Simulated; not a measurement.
**Effect of uniaxial strain ε_zz = +4.51 % on Ti**

The parent structure is Ti in the hcp (Mg type) structure (space group P6_3/mmc, No. 194; a = 2.940 Å, c = 4.654 Å; relaxed with 0.1 eV smearing). Axes: x lies along a and z along c of the hexagonal cell.

Modification: the cell is stretched by 4.51 % along z with no lateral relaxation, atoms relaxed at fixed cell.

Method: plane-wave PAW DFT at the PBE level (unnamed code 420 eV), no spin-orbit coupling. Settings: 23×23×13 k-points, 0.1 eV Fermi–Dirac smearing.

```tsv
quantity	base	changed	shift
volume per atom	17.42 Å³	18.20 Å³	+0.79 Å³
space group	P6_3/mmc (No. 194)	P6_3/mmc (No. 194)	–
shortest interatomic distance	2.880 Å	2.940 Å	+0.060 Å
energy relative to the base (free energy F)	0 meV/atom	+19 meV/atom	+19 meV/atom
pressure	0.0 GPa	-4.5 GPa	-4.5 GPa
band gap	zero	zero	–
stress (xx, yy, zz, yz, xz, xy; compression positive)	–	(-3.0, -3.0, -7.5, 0.0, 0.0, 0.0) GPa	–
```

Relaxations can't break the symmetry they start with, and stability was not tested. So far from ambient conditions the real material may have changed phase. Run without spin polarisation: Ti.
